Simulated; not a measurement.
Inside the gap of an insulator the Bloch states are evanescent, with a wavenumber k + iκ along the transport direction.

Given:

```yaml
crystal:
  lattice:
    - [4.65856, 0.00000, 0.00000]
    - [0.00000, 7.55274, 0.00000]
    - [2.32928, 0.00000, 4.03443]
  atoms:
    - { symbol: Ag, position: [0.33333, 0.99902, 0.33333] }
    - { symbol: Ag, position: [0.66667, 0.49902, 0.66667] }
    - { symbol: I, position: [0.33333, 0.62108, 0.33333] }
    - { symbol: I, position: [0.66667, 0.12108, 0.66667] }
```

Space group of this cell: P6_3mc, wurtzite. The cell is taken as given.

Transport runs along the normal of the first two printed cell vectors, the (100) plane of the conventional cell.

No gap correction and no spin-orbit coupling; mid-gap values are interpolated between computed energies.

Task: Give the band gap and the smallest decay constant κ at mid-gap that r2SCAN yields.

Result: Gap 1.87 eV on a 8×4×8 mesh; κ = 0.160 1/Å, at the zone centre.
